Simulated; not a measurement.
System: L1₀ (CuAu-type) FePt. Method: PBEsol (PAW).

Settings: plane-wave cutoff 520 eV, 24×24×18 k mesh (along the axes of the cell as run), Fermi–Dirac smearing of 0.054 eV width, spin-polarised with parallel moments, scalar-relativistic PAW data made under PBE.

Computed at the level's own relaxed cell.

```
CELL_PARAMETERS angstrom
      2.68768     0.00000     0.00000
      0.00000     2.68768     0.00000
      0.00000     0.00000     3.71570
ATOMIC_POSITIONS crystal
  Fe 0.00000 0.00000 0.00000
  Pt 0.50000 0.50000 0.50000
```

### Question
Give the elastic tensor (Voigt notation, GPa, ions relaxed, in the Cartesian axes of the cell as printed).

### Answer

```
  438.4    85.1   173.6     0.0     0.0     0.0
   85.1   438.4   173.6     0.0     0.0     0.0
  173.6   173.6   344.3     0.0     0.0     0.0
    0.0     0.0     0.0   129.4     0.0     0.0
    0.0     0.0     0.0     0.0   129.4     0.0
    0.0     0.0     0.0     0.0     0.0    62.0
```

Spin–orbit coupling is not included.

The computed numbers hold no vibrational or temperature effects.
